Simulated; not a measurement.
This concerns the energy of the free Be2C(111) sheet (cell A) over Be2C (Fm-3m). Reaction: Be2C (Fm-3m) → cell A. The sign is products less reactants. The value is per atom of the right-hand side.

Cell A: a sheet of composition Be2C laid out as a (111) plane of Be2C (Fm-3m), 3 atoms, hexagonal cell of 3.06 Å (8.1 Å²), symmetry P-3m1 within 0.02 Å, 0.9 Å thick under 16 Å of vacuum, in-plane vectors held at the crystal's; planes from bottom to top: Be2C; all atoms within 0.5 Å of the crystal's sites, so no reconstruction; a model cell; spin state with PBE: run without spin, k-point mesh 11×11×1.
```
CELL_PARAMETERS angstrom
      3.06064     0.00000     0.00000
     -1.53032     2.65060     0.00000
      0.00000     0.00000    16.88032
ATOMIC_POSITIONS crystal
  C  0.00000 0.00000 0.50000
  Be 0.33333 0.66667 0.52604
  Be 0.66667 0.33333 0.47396
```

Reference: Be2C (Fm-3m), 3 atoms in the cell, the relaxed perfect crystal repeated, atoms not moved again, k-point mesh 11×11×12 on the run's own vectors.

Plane-wave PAW calculations with the program, its default PAW set, cutoff 420 eV. The structures are at rest with PBE, within the held lattices; other levels are single points on them. HSE06 runs on coarser k-point meshes, mended by the PBE difference between the two meshes. Neutral cells; Fermi-Dirac smearing of at most 0.05 eV in the solids, energies taken to zero width. The lattices are those relaxed with PBE or held as stated, so at other levels the solids can be strained, which adds to the spread. A dispersion term (D3(BJ), or D4 for r2SCAN) was computed beside these levels and is taken off wherever the name lacks it. No zero-point or thermal terms. Cell A has symmetry P-3m1 within 0.02 Å and got no random move, so less symmetric positions, which may lie lower, weren't tried.

### Question
Estimate the value that HSE06 returns for this input.

### Answer
505 meV/atom, for Be2C (Fm-3m) → cell A.

### Question
How does the value move with the functional?

### Answer
```
Method  value (meV/atom)  less HSE06
------  ----------------  ----------
PBE                  464         -41
```

The levels shown span 41 meV/atom, from PBE (464) to HSE06 (505).
